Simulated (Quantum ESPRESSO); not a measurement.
**Worked example: self-consistent single point of InPd3 (I4/mmm, 4 atoms in the cell) in Quantum ESPRESSO**

Level of theory: LDA (PZ), GBRV 1.5 ultrasoft (LDA) pseudopotentials (plane waves; Quantum ESPRESSO 7.5).

This input was run:

```fortran
&control
  calculation = 'scf'
  prefix = 'inpd3'
  outdir = './tmp/'
  pseudo_dir = './'
  tprnfor = .true.
  tstress = .true.
/
&system
  ibrav = 0
  nat = 4
  ntyp = 2
  ecutwfc = 40
  ecutrho = 320
  occupations = 'smearing'
  smearing = 'gauss'
  degauss = 0.0073499
/
&electrons
  conv_thr = 1e-10
  mixing_beta = 0.4
/
ATOMIC_SPECIES
In   114.8180  in_lda_v1.4.uspp.F.UPF
Pd   106.4200  pd_lda_v1.4.uspp.F.UPF
ATOMIC_POSITIONS alat
In    0.0000000000    0.0000000000    0.0000000000
Pd    0.0000000000    0.4339298375    0.3947815194
Pd    0.4339298375    0.0000000000    0.3947815194
Pd    0.0000000000    0.0000000000    0.7895630389
K_POINTS automatic
5 5 5  0 0 0
CELL_PARAMETERS angstrom
  -2.0558240000     2.0558240000     3.7407030000
   2.0558240000    -2.0558240000     3.7407030000
   2.0558240000     2.0558240000    -3.7407030000
```

Output (repeated stretches shortened):

```
     Message from routine setup:
     using ibrav=0 with symmetry is DISCOURAGED, use correct ibrav instead
     G-vector sticks info
     --------------------
     sticks:   dense  smooth     PW     G-vecs:    dense   smooth      PW
     Sum        1983     979    295                41361    14541    2447

     bravais-lattice index     =            0
     lattice parameter (alat)  =       8.9529  a.u.
     unit-cell volume          =     426.7580 (a.u.)^3
     number of atoms/cell      =            4
     number of atomic types    =            2
     number of electrons       =        61.00
     number of Kohn-Sham states=           37
     kinetic-energy cutoff     =      40.0000  Ry
     charge density cutoff     =     320.0000  Ry
     scf convergence threshold =      1.0E-10
     mixing beta               =       0.4000
     number of iterations used =            8  plain     mixing
     Exchange-correlation=  SLA  PZ   NOGX NOGC
                           (   1   1   0   0   0   0   0)

     crystal axes: (cart. coord. in units of alat)
               a(1) = (  -0.433930   0.433930   0.789563 )
               a(2) = (   0.433930  -0.433930   0.789563 )
               a(3) = (   0.433930   0.433930  -0.789563 )

     reciprocal axes: (cart. coord. in units 2 pi/alat)
               b(1) = (  0.000000  1.152260  0.633262 )
               b(2) = (  1.152260  0.000000  0.633262 )
               b(3) = (  1.152260  1.152260  0.000000 )

     ./in_lda_v1.4.uspp.F.UPF
     Pseudo is Ultrasoft + core correction, Zval = 13.0
     Using radial grid of  889 points,  6 beta functions with:
     Q(r) pseudized with  6 coefficients,  rinner =    1.400   1.400   1.400
                                                       1.400   1.400

     ./pd_lda_v1.4.uspp.F.UPF
     Pseudo is Ultrasoft + core correction, Zval = 16.0
     Using radial grid of  887 points,  6 beta functions with:
     Q(r) pseudized with  8 coefficients,  rinner =    1.130   1.130   1.130
                                                       1.130   1.130

     atomic species   valence    mass     pseudopotential
     In               13.00   114.81800     In( 1.00)
     Pd               16.00   106.42000     Pd( 1.00)

     16 Sym. Ops., with inversion, found

   Cartesian axes

     site n.     atom                  positions (alat units)
         1        In     tau(   1) = (   0.0000000   0.0000000   0.0000000  )
         2        Pd     tau(   2) = (   0.0000000   0.4339298   0.3947815  )
         3        Pd     tau(   3) = (   0.4339298   0.0000000   0.3947815  )
         4        Pd     tau(   4) = (   0.0000000   0.0000000   0.7895630  )

     number of k points=    18  Gaussian smearing, width (Ry)=  0.0073
                       cart. coord. in units 2pi/alat
        k(    1) = (   0.0000000   0.0000000   0.0000000), wk =   0.0160000
        k(    2) = (   0.2304520   0.2304520   0.0000000), wk =   0.0640000
        k(    3) = (   0.4609040   0.4609040   0.0000000), wk =   0.0640000
   [... 15 lines left out ...]

     Dense  grid:    41361 G-vectors     FFT dimensions: (  54,  54,  54)

     Smooth grid:    14541 G-vectors     FFT dimensions: (  40,  40,  40)

     Initial potential from superposition of free atoms

     starting charge      58.0000, renormalised to      61.0000

     negative rho (up, down):  2.260E-01 0.000E+00

     Self-consistent Calculation

     iteration #  1     ecut=    40.00 Ry     beta= 0.40
     Davidson diagonalization with overlap
     ethr =  1.00E-02,  avg # of iterations =  2.3

     negative rho (up, down):  2.211E-01 0.000E+00

     total energy              =    -726.97846425 Ry
     estimated scf accuracy    <       9.47631819 Ry

     iteration #  2     ecut=    40.00 Ry     beta= 0.40
     Davidson diagonalization with overlap
     ethr =  1.00E-02,  avg # of iterations =  2.0

     negative rho (up, down):  2.232E-01 0.000E+00

     total energy              =    -729.34691515 Ry
     estimated scf accuracy    <       1.57368124 Ry

     iteration #  3     ecut=    40.00 Ry     beta= 0.40
     Davidson diagonalization with overlap
     ethr =  2.58E-03,  avg # of iterations =  2.0

     negative rho (up, down):  2.229E-01 0.000E+00

     total energy              =    -729.64120545 Ry
     estimated scf accuracy    <       0.01605435 Ry

   [... 6 blocks of this kind left out ...]

     iteration # 10     ecut=    40.00 Ry     beta= 0.40
     Davidson diagonalization with overlap
     ethr =  2.36E-11,  avg # of iterations =  3.5

     negative rho (up, down):  2.234E-01 0.000E+00

     total energy              =    -729.64273959 Ry
     estimated scf accuracy    <          1.8E-09 Ry

     iteration # 11     ecut=    40.00 Ry     beta= 0.40
     Davidson diagonalization with overlap
     ethr =  2.97E-12,  avg # of iterations =  2.0

     negative rho (up, down):  2.234E-01 0.000E+00

     End of self-consistent calculation

          k = 0.0000 0.0000 0.0000 (  1791 PWs)   bands (ev):

   -32.5809 -32.5352 -32.5352 -32.5252 -32.4542 -32.4542 -32.3154 -32.3154
   -32.2150   3.1526   3.1712   3.1712   3.1796   3.1844   8.2837  12.7698
    12.8086  13.0754  13.2810  13.2810  14.0985  14.0985  14.3363  15.6709
    15.7546  16.1714  16.2727  16.2868  16.2868  16.9575  19.5659  21.9527
    22.8760  22.8760  24.0426  24.0426  25.4415

          k = 0.2305 0.2305 0.0000 (  1807 PWs)   bands (ev):

   -32.5766 -32.5507 -32.5392 -32.4934 -32.4827 -32.4366 -32.3306 -32.3081
   -32.2157   3.1543   3.1754   3.1849   3.1879   3.2153   9.0518  12.3744
    13.1054  13.2407  13.5852  13.6921  13.8824  14.1859  14.4175  15.1299
    15.4259  15.7209  15.7905  15.7922  16.0586  16.7799  20.4577  20.6759
    21.0699  21.7726  22.6489  23.6268  26.1531

   [... 16 blocks of this kind left out ...]

     the Fermi energy is    17.2226 ev

!    total energy              =    -729.64273959 Ry
     estimated scf accuracy    <          9.8E-11 Ry
     smearing contrib. (-TS)   =      -0.00062041 Ry
     internal energy E=F+TS    =    -729.64211918 Ry

     The total energy is F=E-TS. E is the sum of the following terms:
     one-electron contribution =    -167.10718352 Ry
     hartree contribution      =     136.86346874 Ry
     xc contribution           =    -130.86664256 Ry
     ewald contribution        =    -568.53176185 Ry

     convergence has been achieved in  11 iterations

     negative rho (up, down):  2.234E-01 0.000E+00

     Forces acting on atoms (cartesian axes, Ry/au):

     atom    1 type  1   force =    -0.00000000   -0.00000000    0.00000000
   [... zero for the other atoms too ...]

     Total force =     0.000000     Total SCF correction =     0.000000

     negative rho (up, down):  2.234E-01 0.000E+00
          total   stress  (Ry/bohr**3)                   (kbar)     P=      -69.98
  -0.00047770   0.00000000   0.00000000          -70.27        0.00        0.00
   0.00000000  -0.00047770   0.00000000            0.00      -70.27        0.00
   0.00000000   0.00000000  -0.00047165            0.00        0.00      -69.38

   JOB DONE.
```

The run converged in 11 iterations.

The starting cell comes from a database of computed structures (which also holds hypothetical and non-ambient phases and stackings), without a prior relaxation at this level. Its lattice was rescaled by up to half a per cent. Spin polarisation is off. With a pressure of about -7 GPa the cell is away from its equilibrium volume at this level.
